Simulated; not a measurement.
## Harmonic thermodynamics of zinc blende CdS

Per mole of formula units at the relaxed static volume; finite displacements on a 6×6×6 mesh, PBE density-functional theory (plane waves, PAW), k mesh 6×6×6; sums on an interpolated 12×12×12 mesh. The cell was generated from a structure type, relaxed within its symmetry, and need not be the phase found at ambient conditions. Dynamical quadrupoles are not included, which affects long acoustic waves in this non-centrosymmetric crystal. Zero-point energy 5.92 kJ/mol.

```tsv
T (K)	F_vib (kJ/mol)	S (J/mol/K)	C_V (J/mol/K)
100	4.60	29.9	31.4
150	2.74	44.3	39.2
200	0.22	56.2	43.2
250	(withheld)	(withheld)	(withheld)
300	-6.36	74.5	46.7
400	-14.52	88.1	48.0
600	-34.23	107.8	49.0
800	-57.27	121.9	49.4
1000	-82.80	133.0	49.6
```

**Question.** What belongs in the gaps?

**Answer.** 
- 250, F_vib (kJ/mol): -2.85
- 250, S (J/mol/K): 66.1
- 250, C_V (J/mol/K): 45.4

No phase change or melting is allowed for: the numbers belong to this structure as given.

The program is an electronic-structure code.
